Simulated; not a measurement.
This concerns the energy of the reaction as written. Reaction: 9 cell B + Mo (bcc) → cell A. A negative value means that the right-hand side lies lower.

Cell A: a slab of composition Mo19S36 built on MoS2 (R3m) (0001), but with the two layers oppositely oriented, as in 2H-MoS2 and not as in the R3m crystal, and one extra Mo between them, 55 atoms, hexagonal cell of 9.46 Å (77.5 Å²), symmetry P-3m1 within 0.02 Å, 9.6 Å thick under 15 Å of vacuum, in-plane vectors held at the crystal's; planes from bottom to top: S9 | Mo9 | S9 | Mo | S9 | Mo9 | S9; the host is a cell whose start was taken from, or built on, an entry of a structure database, and that this text hasn't matched to a measured one; spin state with PBE: run without spin, k-point mesh 3×3×1.
```yaml
crystal:
  lattice:
    - [9.45957, 0.00000, 0.00000]
    - [-4.72979, 8.19223, 0.00000]
    - [0.00000, 0.00000, 24.68821]
  atoms:
    - { symbol: Mo, position: [0.11331, 0.22661, 0.36657] }
    - { symbol: S, position: [0.22763, 0.11381, 0.30523] }
    - { symbol: S, position: [0.20975, 0.10488, 0.43143] }
    - { symbol: Mo, position: [0.22661, 0.11331, 0.63343] }
    - { symbol: S, position: [0.11381, 0.22763, 0.69477] }
    - { symbol: S, position: [0.10488, 0.20975, 0.56857] }
    - { symbol: Mo, position: [0.11198, 0.55599, 0.37061] }
    - { symbol: S, position: [0.22511, 0.45022, 0.30545] }
    - { symbol: S, position: [0.22083, 0.44165, 0.43363] }
    - { symbol: Mo, position: [0.22253, 0.44507, 0.62796] }
    - { symbol: S, position: [0.11308, 0.55654, 0.69180] }
    - { symbol: S, position: [0.10981, 0.55491, 0.56465] }
    - { symbol: Mo, position: [0.11331, 0.88669, 0.36657] }
    - { symbol: S, position: [0.22511, 0.77489, 0.30545] }
    - { symbol: S, position: [0.22083, 0.77917, 0.43363] }
    - { symbol: Mo, position: [0.22253, 0.77747, 0.62796] }
    - { symbol: S, position: [0.11381, 0.88619, 0.69477] }
    - { symbol: S, position: [0.10488, 0.89512, 0.56857] }
    - { symbol: Mo, position: [0.44507, 0.22253, 0.37204] }
    - { symbol: S, position: [0.55654, 0.11308, 0.30820] }
    - { symbol: S, position: [0.55491, 0.10981, 0.43535] }
    - { symbol: Mo, position: [0.55599, 0.11198, 0.62939] }
    - { symbol: S, position: [0.45022, 0.22511, 0.69455] }
    - { symbol: S, position: [0.44165, 0.22083, 0.56637] }
    - { symbol: Mo, position: [0.44401, 0.55599, 0.37061] }
    - { symbol: S, position: [0.55654, 0.44346, 0.30820] }
    - { symbol: S, position: [0.55491, 0.44509, 0.43535] }
    - { symbol: Mo, position: [0.55599, 0.44401, 0.62939] }
    - { symbol: S, position: [0.44346, 0.55654, 0.69180] }
    - { symbol: S, position: [0.44509, 0.55491, 0.56465] }
    - { symbol: Mo, position: [0.44401, 0.88802, 0.37061] }
    - { symbol: S, position: [0.54978, 0.77489, 0.30545] }
    - { symbol: S, position: [0.55835, 0.77917, 0.43363] }
    - { symbol: Mo, position: [0.55493, 0.77747, 0.62796] }
    - { symbol: S, position: [0.44346, 0.88692, 0.69180] }
    - { symbol: S, position: [0.44509, 0.89019, 0.56465] }
    - { symbol: Mo, position: [0.77747, 0.22253, 0.37204] }
    - { symbol: S, position: [0.88619, 0.11381, 0.30523] }
    - { symbol: S, position: [0.89512, 0.10488, 0.43143] }
    - { symbol: Mo, position: [0.88669, 0.11331, 0.63343] }
    - { symbol: S, position: [0.77489, 0.22511, 0.69455] }
    - { symbol: S, position: [0.77917, 0.22083, 0.56637] }
    - { symbol: Mo, position: [0.77747, 0.55493, 0.37204] }
    - { symbol: S, position: [0.88692, 0.44346, 0.30820] }
    - { symbol: S, position: [0.89019, 0.44509, 0.43535] }
    - { symbol: Mo, position: [0.88802, 0.44401, 0.62939] }
    - { symbol: S, position: [0.77489, 0.54978, 0.69455] }
    - { symbol: S, position: [0.77917, 0.55835, 0.56637] }
    - { symbol: Mo, position: [0.77339, 0.88669, 0.36657] }
    - { symbol: S, position: [0.88619, 0.77237, 0.30523] }
    - { symbol: S, position: [0.89512, 0.79025, 0.43143] }
    - { symbol: Mo, position: [0.88669, 0.77339, 0.63343] }
    - { symbol: S, position: [0.77237, 0.88619, 0.69477] }
    - { symbol: S, position: [0.79025, 0.89512, 0.56857] }
    - { symbol: Mo, position: [0.00000, 0.00000, 0.50000] }
```

Cell B: a slab of composition Mo2S4 built on MoS2 (R3m) (0001), but with the two layers oppositely oriented, as in 2H-MoS2 and not as in the R3m crystal, 6 atoms, hexagonal cell of 3.15 Å (8.6 Å²), symmetry P-3m1 within 0.02 Å, 9.2 Å thick under 15 Å of vacuum, in-plane vectors held at the crystal's; planes from bottom to top: (S | Mo | S) × 2, in two parts with no bond between them, 2.9 Å apart at the widest; the host is a cell whose start was taken from, or built on, an entry of a structure database, and that this text hasn't matched to a measured one; spin state with PBE: run without spin, k-point mesh 11×11×1.
```yaml
crystal:
  lattice:
    - [3.15319, 0.00000, 0.00000]
    - [-1.57660, 2.73074, 0.00000]
    - [0.00000, 0.00000, 24.68821]
  atoms:
    - { symbol: Mo, position: [0.33333, 0.66667, 0.37732] }
    - { symbol: S, position: [0.66667, 0.33333, 0.31385] }
    - { symbol: S, position: [0.66667, 0.33333, 0.44073] }
    - { symbol: Mo, position: [0.66667, 0.33333, 0.62268] }
    - { symbol: S, position: [0.33333, 0.66667, 0.68615] }
    - { symbol: S, position: [0.33333, 0.66667, 0.55927] }
```

Reference: Mo (bcc, Im-3m), 1 atom in the cell; spin state with PBE: run without spin, k-point mesh 26×26×26 on the run's own vectors. Conventional cell: a = 3.131 Å, b = 3.131 Å, c = 3.131 Å, α = 90.00°, β = 90.00°, γ = 90.00°.

All numbers come from an electronic-structure code, plane waves with PAW, its PAW set soft_1, cutoff 420 eV, 500 eV for r2SCAN. The structures are at rest with PBE+D3(BJ), within the held lattices; other levels are single points on them. HSE06 runs on coarser k-point meshes, mended by the PBE difference between the two meshes. Some cells are metallic or hold partly filled levels, where a hybrid on a coarse mesh is less sure. Neutral cells; Fermi-Dirac smearing of at most 0.10 eV in the solids, energies taken to zero width. The lattices are those relaxed with PBE+D3(BJ), so at other levels the solids can be strained, which adds to the spread. Larger cells are relaxed from a start prepared with the learned potential CHGNet, on a coarser mesh till forces fall under 0.03 eV/Å, which some starts already meet. A dispersion term (D3(BJ), or D4 for r2SCAN) was computed beside these levels and is taken off wherever the name lacks it. Space groups of crystals are read within 0.01 Å. Nuclei at rest; no vibrational terms. The structures are the rest points that the relaxations reached, not proven lowest. No Hubbard U is applied. No correction for cell size. The cells' k-point meshes differ in density, so the last digit is unsettled. Cell A has symmetry P-3m1 within 0.02 Å and got no random move, so less symmetric positions, which may lie lower, weren't tried. Cell B has symmetry P-3m1 within 0.02 Å and got no random move, so less symmetric positions, which may lie lower, weren't tried.

Problem. Predict the value from r2SCAN.

Solution. 3.74 eV, for 9 cell B + Mo (bcc) → cell A.

Problem. List the value at the remaining levels and say how far they part.

Solution. 
```
Level       value (eV)  less r2SCAN
----------  ----------  -----------
PBE               3.65        -0.09
PBE+D3(BJ)        4.02         0.28
r2SCAN+D4         3.84         0.10
HSE06             3.87         0.13
```

The levels shown span 0.37 eV, from PBE (3.65) to PBE+D3(BJ) (4.02).
